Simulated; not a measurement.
Base system: MgSe in the rock salt structure (space group Fm-3m, No. 225; a = 5.508 Å). Axes: x, y, z lie along the cube axes.

Calculations: plane-wave PAW DFT at the PBE level (unnamed code 420 eV), no spin-orbit coupling.

One thing is altered: tensor shear ε_xy = +1.71 % (engineering shear γ = 0.0342); the atoms relax in the strained cell.

Question: Predict the stress tensor and what it implies for the stiffness.

Answer: Stress of the strained cell less that of the base (GPa, compression positive):
```
   0.05   -1.45    0.00
  -1.45    0.05    0.00
   0.00    0.00   -0.03
```

Then −Δσ/γ with γ = 2ε = 0.0342 gives secant stiffness values (nonlinear terms included at this strain): C66 ≈ 42 GPa.

No phonon test of stability was made.
